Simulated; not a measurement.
**Al5W, pressure series**

Base system: Al5W (space group P6_322, No. 182; a = 4.876 Å, c = 8.827 Å; a cell from a computed database, its experimental status unchecked).

Cell and atoms are relaxed at each pressure.

Level of theory: PBEsol (PAW; 420 eV plane waves; without spin-orbit coupling).

| pressure (GPa) | volume per atom (Å³/atom) |
|---|---|
| -2 | 15.385 |
| -1 | 15.264 |
| 0 | 15.147 |
| 0.7 | ? |
| 1.5 | 14.981 |
| 3 | 14.823 |
| 5 | 14.626 |
| 7.5 | 14.396 |
| 10 | 14.183 |

### Question
Fit the third-order Birch–Murnaghan form P(V) = (3B₀/2)[(V₀/V)^(7/3) − (V₀/V)^(5/3)]·[1 + (3/4)(B₀′ − 4)((V₀/V)^(2/3) − 1)] (squares taken in P) to the rows shown and predict the withheld row.

### Answer
Least squares on the printed values gives V₀ = 15.147 Å³/atom, B₀ = 133 GPa, B₀′ = 4.1; this predicts 15.068 Å³/atom, and the run gives 15.068 Å³/atom, in agreement.

Load acts through the strain it causes; cell and atoms are relaxed under it. Whether these cells are dynamically stable was not tested. No other phases were tried under pressure. All final runs are without spin polarisation.
